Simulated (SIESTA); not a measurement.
SIESTA run on SrTe (Fm-3m, 2 atoms in the cell): self-consistent single point

Computed with GGA revPBE, numerical atomic orbitals DZP, PseudoDojo PBE standard norm-conserving potentials (rewritten from UPF to PSML) (SIESTA 5.4.2).

Input as run:

```
# files in the folder: Sr.psml Te.psml (PseudoDojo PBE standard)
SystemName  SrTe
SystemLabel SrTe

NumberOfAtoms                2
NumberOfSpecies              2
%block ChemicalSpeciesLabel
  1 38 Sr
  2 52 Te
%endblock ChemicalSpeciesLabel
LatticeConstant              1.0 Bohr
%block LatticeVectors
     0.000000000    6.232534078    6.232534078
     6.232534078    0.000000000    6.232534078
     6.232534078    6.232534078    0.000000000
%endblock LatticeVectors
AtomicCoordinatesFormat      Ang
%block AtomicCoordinatesAndAtomicSpecies
     0.000000000    0.000000000    0.000000000  1
     3.298115000    3.298115000    3.298115000  2
%endblock AtomicCoordinatesAndAtomicSpecies

XC.functional                GGA
XC.authors                   revPBE
PAO.BasisSize                DZP
PAO.EnergyShift              0.01 Ry
MeshCutoff                   350 Ry
%block kgrid.MonkhorstPack
    9   0   0  0.0
    0   9   0  0.0
    0   0   9  0.0
%endblock kgrid.MonkhorstPack
OccupationFunction           FD
ElectronicTemperature        10 K

MaxSCFIterations             150
SCF.Mixer.Method             Pulay
SCF.Mixer.Weight             0.25
SCF.Mixer.History            6
SCF.DM.Tolerance             1.0E-05
Diag.ParallelOverK           true
WriteForces                  true
Charge.Mulliken              end
```

Output (repeated stretches shortened):

```
reinit: Reading from file input.fdf

reinit: System Name: SrTe
reinit: System Label: SrTe

coor:   Atomic-coordinates input format  =     Cartesian coordinates
coor:                                          (in Angstroms)

siesta: Atomic coordinates (Bohr) and species
siesta:      0.00000   0.00000   0.00000  1        1
siesta:      6.23253   6.23253   6.23253  2        2

siesta: System type = bulk

initatomlists: Number of atoms, orbitals, and projectors:      2    27    51

siesta: ******************** Simulation parameters ****************************
redata: Spin configuration                          = none
redata: Time-Reversal Symmetry                      = T
redata: Number of Atomic Species                    =        2
redata: Mesh Cutoff                                 =   350.0000 Ry
redata: Net charge of the system                    =     0.0000 |e|
redata: Min. number of SCF Iter                     =        0
redata: Max. number of SCF Iter                     =      150
redata: SCF convergence failure will abort job
redata: SCF mix quantity                            = Hamiltonian
redata: Mix DM or H after convergence               =   F
redata: Recompute H after scf cycle                 =   F
redata: Mix DM in first SCF step                    =   T
redata: No kicks to SCF
redata: DM Mixing Weight for Kicks                  =     0.5000
redata: Require Harris convergence for SCF          =   F
redata: Harris energy tolerance for SCF             =     0.000100 eV
redata: Require DM convergence for SCF              =   T
redata: DM tolerance for SCF                        =     0.000010
redata: Require EDM convergence for SCF             =   F
redata: EDM tolerance for SCF                       =     0.001000 eV
redata: Require H convergence for SCF               =   T
redata: Hamiltonian tolerance for SCF               =     0.001000 eV
redata: Require (free) Energy convergence for SCF   =   F
redata: (free) Energy tolerance for SCF             =     0.000100 eV
redata: Using DFT-D3 dispersion                     =   F
redata: Using Saved Data (generic)                  =   F
redata: Method of Calculation                       = Diagonalization
redata: Electronic Temperature                      =    10.0000 K
redata: Number of TDED substeps                     =        3
redata: Dynamics option                             = Single-point calculation
redata: Save all siesta data in one NC              =   F
redata: ***********************************************************************

%block SCF.Mixers
  Pulay
%endblock SCF.Mixers

%block SCF.Mixer.Pulay
  # Mixing method
  method pulay
  variant stable

  # Mixing options
  weight 0.2500
  weight.linear 0.2500
  history 6
%endblock SCF.Mixer.Pulay

DM_history_depth set to one: no extrapolation allowed by default for geometry relaxation
Size of DM history Fstack: 1
Total number of electrons:    26.000000
Total ionic charge:    26.000000

* ProcessorY, Blocksize:    1  28

* Orbital distribution balance (max,min):    27    27

 Kpoints in:          405 . Kpoints trimmed:          365

siesta: k-grid: Number of k-points = 365
siesta: k-points from Monkhorst-Pack grid
siesta: k-cutoff (effective) =    20.989 Ang
siesta: k-point supercell and displacements
siesta: k-grid:     9     0     0      0.000
siesta: k-grid:     0     9     0      0.000
siesta: k-grid:     0     0     9      0.000

diag: Algorithm                                     = D&C
diag: Parallel over k                               =   F
diag: Use parallel 2D distribution                  =   F
diag: Parallel block-size                           = 28
diag: Parallel distribution                         =     1 x     1
diag: Used triangular part                          = Lower
diag: Absolute tolerance                            =  0.100E-15
diag: Orthogonalization factor                      =  0.100E-05
diag: Memory factor                                 =  1.0000

superc: Internal auxiliary supercell:     7 x     7 x     7  =     343
superc: Number of atoms, orbitals, and projectors:    686   9261  17493

                        Single-point calculation

superc: Internal auxiliary supercell:     7 x     7 x     7  =     343
superc: Number of atoms, orbitals, and projectors:    686   9261  17493

outcell: Unit cell vectors (Ang):
        0.000000    3.298115    3.298115
        3.298115    0.000000    3.298115
        3.298115    3.298115    0.000000

outcell: Cell vector modules (Ang)   :    4.664239    4.664239    4.664239
outcell: Cell angles (23,13,12) (deg):     60.0000     60.0000     60.0000
outcell: Cell volume (Ang**3)        :     71.7509
new_DM -- step:     1
Initializing Density Matrix...

Attempting to read DM from file... Failed...
DM filled with atomic data:

InitMesh: MESH = 48 x 48 x 48 = 110592
InitMesh: Mesh cutoff (required, used) =   350.000   439.050 Ry

stepf: Fermi-Dirac step function

        iscf     Eharris(eV)        E_KS(eV)     FreeEng(eV)     dDmax    Ef(eV) dHmax(eV)
   scf:    1    -3784.625571    -3784.960881    -3784.960881  1.458542 -4.662855  2.590514
   scf:    2    -3785.088638    -3785.026849    -3785.026849  0.037199 -2.917757  1.715182
   scf:    3    -3785.110665    -3785.074023    -3785.074023  0.064320 -1.815936  0.363144
   scf:    4    -3785.076751    -3785.075571    -3785.075571  0.010765 -1.989200  0.042096
   scf:    5    -3785.073454    -3785.074599    -3785.074599  0.009278 -2.156490  0.274301
   scf:    6    -3785.076347    -3785.075598    -3785.075598  0.013937 -1.948747  0.011590
   scf:    7    -3785.075601    -3785.075600    -3785.075600  0.000496 -1.957403  0.000510
   scf:    8    -3785.075600    -3785.075600    -3785.075600  0.000036 -1.957023  0.000009
   scf:    9    -3785.075600    -3785.075600    -3785.075600  0.000002 -1.957036  0.000004

SCF Convergence by DM+H criterion
max |DM_out - DM_in|         :     0.0000017487
max |H_out - H_in|      (eV) :     0.0000038557
SCF cycle converged after 9 iterations

Using DM_out to compute the final energy and forces

siesta: E_KS(eV) =            -3785.0756

siesta: E_KS - E_eggbox =     -3785.0756

siesta: Atomic forces (eV/Ang):
     1   -0.000000   -0.000000    0.000000
     2    0.000000    0.000000    0.000000
   Tot    0.000000    0.000000    0.000000
   Max    0.000000
   Res    0.000000    sqrt( Sum f_i^2 / 3N )
   Max    0.000000    constrained

Stress tensor Voigt[x,y,z,yz,xz,xy] (kbar):      -51.17      -51.17      -51.17       -0.25       -0.25       -0.25
(Free)E + p*V (eV/cell)    -3782.7841
Target enthalpy (eV/cell)    -3785.0756

siesta: Program's energy decomposition (eV):
siesta: Ebs     =      -679.461095
siesta: Eions   =      4747.192569
siesta: Ena     =       703.483908
siesta: Ekin    =      1796.189998
siesta: Enl     =      -660.800570
siesta: Eso     =         0.000000
siesta: Edftu   =         0.000000
siesta: DEna    =        21.580504
siesta: DUscf   =         0.456665
siesta: DUext   =         0.000000
siesta: Ex      =      -844.335849
siesta: Ec      =       -54.457687
siesta: Exc     =      -898.793537
siesta: Eharris =     -3785.075600
siesta: Etot    =     -3785.075600
siesta: FreeEng =     -3785.075600

siesta: Stress tensor (static) (eV/Ang**3):
siesta:    -0.031936   -0.000153   -0.000153
siesta:    -0.000153   -0.031936   -0.000153
siesta:    -0.000153   -0.000153   -0.031936

siesta: Cell volume =         71.750904 Ang**3

siesta: Pressure (static):
siesta:                Solid            Molecule  Units
siesta:           0.00034783          0.00034783  Ry/Bohr**3
siesta:           0.03193635          0.03193635  eV/Ang**3
siesta:          51.16768072         51.16767706  kBar

mulliken: Atomic and Orbital Populations:

Species: Sr
Atom  Qatom  Qorb
               4s      5s      5s      4py     4pz     4px     5py     5pz
               5px
   1  9.538   1.987   0.728  -0.082   1.991   1.991   1.991   0.311   0.311
              0.311

Species: Te
Atom  Qatom  Qorb
               5s      5s      5py     5pz     5px     5py     5pz     5px
               4dxy    4dyz    4dz2    4dxz    4dx2-y2 5dxy    5dyz    5dz2
               5dxz    5dx2-y2
   2 16.462   1.528   0.133   1.664   1.664   1.664  -0.099  -0.099  -0.099
              2.001   2.001   2.004   2.001   2.004   0.013   0.013   0.028

              0.013   0.028

mulliken: Qtot =       26.000

Mulliken Atomic Populations:
Atom #   charge [q] valence [e]  Species
     1     0.462415    9.537585  Sr
     2    -0.462415   16.462415  Te
 Total    -0.000000
```

The run converged in 9 iterations.

The starting cell comes from a database of computed structures (which also holds hypothetical and non-ambient phases and stackings), without a prior relaxation at this level. Its lattice was rescaled by a random factor within 2.5 % of one. Values carry the incompleteness of an atom-centred basis. With a pressure of about 5 GPa the cell is away from its equilibrium volume at this level.
